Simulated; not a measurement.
**Step by step: reaction energy**

We look at the reaction energy. Reaction: FeC16 (C2/m) → 10 C (graphite) + FeC6 (P6/mmm). Negative: the products are lower in energy.

FeC6 (P6/mmm), 7 atoms in the cell; this is a structure built by hand that this text hasn't matched to a measured one; spin state with PBE: net moment 2.0 μB a cell. Conventional cell: a = b = 4.337 Å, c = 3.422 Å, α = β = 90.00°, γ = 120.00°.

FeC16 (C2/m), 17 atoms in the cell; this is a structure built by hand that this text hasn't matched to a measured one; spin state with PBE: no moments. Conventional cell: a = 8.5826 Å, b = 4.9550 Å, c = 6.8243 Å, α = γ = 90.00°, β = 102.03°.

Method: PAW, neutral cells at 0 K with nuclei at rest, on structures from PBE+D3(BJ). The program runs with its default PAW set. Other levels take these structures. The lattices are those relaxed with PBE+D3(BJ), so at other levels the solids can be strained, which adds to the spread. Larger cells are relaxed on a coarser mesh till forces fall under 0.03 eV/Å, which some starts already meet. A dispersion term (D3(BJ), or D4 for r2SCAN) was computed beside these levels and is taken off wherever the name lacks it. No search over spin orders was made beyond those shown. Where moments are parallel, another order may lie lower.

Total energies of the cells in eV, at zero smearing width. They compare only within one column; the weights balance every element.

```tsv
cell	atoms	weight	r2SCAN	RPBE
C (graphite)	4	+5/2	-1006.66207	-1008.87576
FeC6 (P6/mmm)	7	+1	-5993.24045	-5995.76582
FeC16 (C2/m)	17	−1	-8509.62799	-8518.04245
```

r2SCAN: 5/2 × (-1006.66207) + (-5993.24045) − (-8509.62799) = -0.268 eV.

RPBE: 5/2 × (-1008.87576) + (-5995.76582) − (-8518.04245) = 0.087 eV.

What follows from the r2SCAN value: Per mole of the reaction as written, -0.268 eV × 96.485 = -25.9 kJ.
